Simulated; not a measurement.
System: antifluorite Na2O. Method: PBEsol (PAW).

Run with plane-wave cutoff 520 eV, 10×10×10 k mesh, Fermi–Dirac smearing 0.01 eV, scalar-relativistic PAW data made under PBE.

Equation-of-state points:

```json
[
 {"V (Å³/atom)": "13.192", "E − E_lowest (meV/atom)": "8.54", "P (GPa)": "3.43"},
 {"V (Å³/atom)": "13.473", "E − E_lowest (meV/atom)": "3.66", "P (GPa)": "2.16"},
 {"V (Å³/atom)": "13.754", "E − E_lowest (meV/atom)": "0.88", "P (GPa)": "1.03"},
 {"V (Å³/atom)": "14.034", "E − E_lowest (meV/atom)": "0.00", "P (GPa)": "0.00"},
 {"V (Å³/atom)": "14.315", "E − E_lowest (meV/atom)": "0.82", "P (GPa)": "-0.92"},
 {"V (Å³/atom)": "14.596", "E − E_lowest (meV/atom)": "3.16", "P (GPa)": "-1.74"},
 {"V (Å³/atom)": "14.876", "E − E_lowest (meV/atom)": "6.88", "P (GPa)": "-2.49"}
]
```

**Question.** Fit the third-order Birch–Murnaghan equation and give B0 and B′.

**Answer.** V0 = 14.035 Å³/atom, B0 = 48.5 GPa, B′ = 4.3 (fit to the energies at full precision).

Measured, for comparison: equilibrium volume per atom 14.25 Å³/atom (room temperature, not corrected to a static lattice; as tabulated in Shukla et al. (1998), arXiv:cond-mat/9803380). Computed (rounded) less measured: equilibrium volume per atom -1.5 %. A static lattice is as a rule a little smaller and stiffer than an uncorrected measurement, which narrows the difference in the equilibrium volume per atom and would widen misses of the other sign.
